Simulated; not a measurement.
Subject: the energy of the planar defects of cell A: its excess over the perfect crystal divided by two times its cross-section, so a mean of the two. Reaction: 80 Al (fcc) → cell A.

Cell A: a periodic cell of Al (fcc, Fm-3m) with two planar defects parallel to (221), composition Al80, 49.0 Å² in cross-section and 27.7 Å long, its in-plane vectors held at the host's; spin state with PBE: run without spin, k-point mesh 7×4×2.
```yaml
crystal:
  lattice:
    - [5.71499, 0.00000, 0.00000]
    - [2.85750, 8.57249, 0.00000]
    - [0.00000, 0.00000, 27.69889]
  atoms:
    - { symbol: Al, position: [0.93975, 0.73849, 0.07758] }
    - { symbol: Al, position: [0.15975, 0.29771, 0.02964] }
    - { symbol: Al, position: [0.05469, 0.00735, 0.05076] }
    - { symbol: Al, position: [0.27492, 0.56682, 0.00856] }
    - { symbol: Al, position: [0.49795, 0.62603, 0.17569] }
    - { symbol: Al, position: [0.72183, 0.17709, 0.12554] }
    - { symbol: Al, position: [0.60893, 0.90256, 0.15123] }
    - { symbol: Al, position: [0.83080, 0.45806, 0.10447] }
    - { symbol: Al, position: [0.05535, 0.51616, 0.27290] }
    - { symbol: Al, position: [0.27808, 0.06901, 0.22396] }
    - { symbol: Al, position: [0.16637, 0.79210, 0.24865] }
    - { symbol: Al, position: [0.38909, 0.34495, 0.19972] }
    - { symbol: Al, position: [0.61365, 0.40305, 0.36814] }
    - { symbol: Al, position: [0.83552, 0.95855, 0.32138] }
    - { symbol: Al, position: [0.72262, 0.68402, 0.34708] }
    - { symbol: Al, position: [0.94649, 0.23509, 0.29693] }
    - { symbol: Al, position: [0.16953, 0.29429, 0.46406] }
    - { symbol: Al, position: [0.38976, 0.85376, 0.42186] }
    - { symbol: Al, position: [0.28470, 0.56341, 0.44298] }
    - { symbol: Al, position: [0.50469, 0.12262, 0.39503] }
    - { symbol: Al, position: [0.43975, 0.73849, 0.07758] }
    - { symbol: Al, position: [0.65975, 0.29771, 0.02964] }
    - { symbol: Al, position: [0.55469, 0.00735, 0.05076] }
    - { symbol: Al, position: [0.77492, 0.56682, 0.00856] }
    - { symbol: Al, position: [0.99795, 0.62603, 0.17569] }
    - { symbol: Al, position: [0.22183, 0.17709, 0.12554] }
    - { symbol: Al, position: [0.10893, 0.90256, 0.15123] }
    - { symbol: Al, position: [0.33080, 0.45806, 0.10447] }
    - { symbol: Al, position: [0.55535, 0.51616, 0.27290] }
    - { symbol: Al, position: [0.77808, 0.06901, 0.22396] }
    - { symbol: Al, position: [0.66637, 0.79210, 0.24865] }
    - { symbol: Al, position: [0.88909, 0.34495, 0.19972] }
    - { symbol: Al, position: [0.11365, 0.40305, 0.36814] }
    - { symbol: Al, position: [0.33552, 0.95855, 0.32138] }
    - { symbol: Al, position: [0.22262, 0.68402, 0.34708] }
    - { symbol: Al, position: [0.44649, 0.23509, 0.29693] }
    - { symbol: Al, position: [0.66953, 0.29429, 0.46406] }
    - { symbol: Al, position: [0.88976, 0.85376, 0.42186] }
    - { symbol: Al, position: [0.78470, 0.56341, 0.44298] }
    - { symbol: Al, position: [0.00469, 0.12262, 0.39503] }
    - { symbol: Al, position: [0.93975, 0.23849, 0.89503] }
    - { symbol: Al, position: [0.15975, 0.79771, 0.94298] }
    - { symbol: Al, position: [0.05469, 0.50735, 0.92186] }
    - { symbol: Al, position: [0.27492, 0.06682, 0.96406] }
    - { symbol: Al, position: [0.49795, 0.12603, 0.79693] }
    - { symbol: Al, position: [0.72183, 0.67709, 0.84708] }
    - { symbol: Al, position: [0.60893, 0.40256, 0.82138] }
    - { symbol: Al, position: [0.83080, 0.95806, 0.86814] }
    - { symbol: Al, position: [0.05535, 0.01616, 0.69972] }
    - { symbol: Al, position: [0.27808, 0.56901, 0.74865] }
    - { symbol: Al, position: [0.16637, 0.29210, 0.72396] }
    - { symbol: Al, position: [0.38909, 0.84495, 0.77290] }
    - { symbol: Al, position: [0.61365, 0.90305, 0.60447] }
    - { symbol: Al, position: [0.83552, 0.45855, 0.65123] }
    - { symbol: Al, position: [0.72262, 0.18402, 0.62554] }
    - { symbol: Al, position: [0.94649, 0.73509, 0.67569] }
    - { symbol: Al, position: [0.16953, 0.79429, 0.50856] }
    - { symbol: Al, position: [0.38976, 0.35376, 0.55076] }
    - { symbol: Al, position: [0.28470, 0.06341, 0.52964] }
    - { symbol: Al, position: [0.50469, 0.62262, 0.57758] }
    - { symbol: Al, position: [0.43975, 0.23849, 0.89503] }
    - { symbol: Al, position: [0.65975, 0.79771, 0.94298] }
    - { symbol: Al, position: [0.55469, 0.50735, 0.92186] }
    - { symbol: Al, position: [0.77492, 0.06682, 0.96406] }
    - { symbol: Al, position: [0.99795, 0.12603, 0.79693] }
    - { symbol: Al, position: [0.22183, 0.67709, 0.84708] }
    - { symbol: Al, position: [0.10893, 0.40256, 0.82138] }
    - { symbol: Al, position: [0.33080, 0.95806, 0.86814] }
    - { symbol: Al, position: [0.55535, 0.01616, 0.69972] }
    - { symbol: Al, position: [0.77808, 0.56901, 0.74865] }
    - { symbol: Al, position: [0.66637, 0.29210, 0.72396] }
    - { symbol: Al, position: [0.88909, 0.84495, 0.77290] }
    - { symbol: Al, position: [0.11365, 0.90305, 0.60447] }
    - { symbol: Al, position: [0.33552, 0.45855, 0.65123] }
    - { symbol: Al, position: [0.22262, 0.18402, 0.62554] }
    - { symbol: Al, position: [0.44649, 0.73509, 0.67569] }
    - { symbol: Al, position: [0.66953, 0.79429, 0.50856] }
    - { symbol: Al, position: [0.88976, 0.35376, 0.55076] }
    - { symbol: Al, position: [0.78470, 0.06341, 0.52964] }
    - { symbol: Al, position: [0.00469, 0.62262, 0.57758] }
```

Reference: Al (fcc, Fm-3m), 2 atoms in the cell, the relaxed perfect crystal repeated, atoms not moved again, k-point mesh 7×4×52 on the run's own vectors.

Computed with an electronic-structure code (plane waves, PAW), the program's default PAW set, cutoff 420 eV, 500 eV for r2SCAN. The structures are at rest with PBE, within the held lattices; other levels are single points on them. Neutral cells; Fermi-Dirac smearing of at most 0.10 eV in the solids, energies taken to zero width. The lattices are those relaxed with PBE, so at other levels the solids can be strained, which adds to the spread. Larger cells are relaxed from a start prepared with the learned potential CHGNet, on a coarser mesh till forces fall under 0.03 eV/Å, which some starts already meet. A dispersion term (D3(BJ), or D4 for r2SCAN) was computed beside these levels and is taken off wherever the name lacks it. No zero-point or thermal terms. Cells are local rest points, mostly with their start's symmetry. Values are for these cell sizes. The meshes may leave some tens of mJ/m² unsettled. Cell A has symmetry P2₁/c within 0.02 Å and got no random move, so less symmetric positions, which may lie lower, weren't tried. Values are rounded to 10 mJ/m².

Problem. What is the computed value (PBE)?

Solution. 470 mJ/m², for 80 Al (fcc) → cell A.

Problem. What do the other levels give, and how wide is the spread?

Solution. 
```json
[
 {"Functional": "r2SCAN", "value (mJ/m²)": "600", "less PBE": "130"}
]
```

The levels shown span 130 mJ/m², from PBE (470) to r2SCAN (600).

The program is a quantum-chemistry and plane-wave code.
